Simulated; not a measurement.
```
O2Si
1.0
   -4.40066     4.40066     4.40066
    4.40066    -4.40066     4.40066
    4.40066     4.40066    -4.40066
Si O
6 12
Direct
  0.50000   0.75000   0.25000
  0.25000   0.50000   0.75000
  0.50000   0.25000   0.75000
  0.75000   0.50000   0.25000
  0.75000   0.25000   0.50000
  0.25000   0.75000   0.50000
  0.68665   0.39553   0.00000
  0.60447   0.60447   0.29111
  0.39553   0.68665   0.00000
  0.31335   0.31335   0.70889
  0.00000   0.68665   0.39553
  0.29111   0.60447   0.60447
  0.00000   0.39553   0.68665
  0.70889   0.31335   0.31335
  0.39553   0.00000   0.68665
  0.60447   0.29111   0.60447
  0.68665   0.00000   0.39553
  0.31335   0.70889   0.31335
```

Level of theory: r2SCAN, rigid bands (plane waves, PAW, scalar-relativistic). Condition of this run: functional r2SCAN on the same cell. Cell: cell and atoms relaxed with PBEsol.

What conductivity effective mass do dilute electrons have at 300 K?

0.62 mₑ.

Predict the hole conductivity mass (n e² τ/σ) at 300 K, by direction if it differs.

15.2 mₑ.

And the band gap?

6.49 eV at this level; semilocal functionals usually fall short of the measured gap.

Rigid bands, one relaxation time for all states, no polarons. Spin-orbit coupling is left out; where it splits the top of the valence band it changes the hole mass and lowers the gap by about a third of the splitting. Geometry: cell and atoms relaxed with PBEsol.

SiO2 (I-43m) is not the form stable at room temperature and pressure; it is a metastable, high-pressure, high- or low-temperature or hypothetical form.
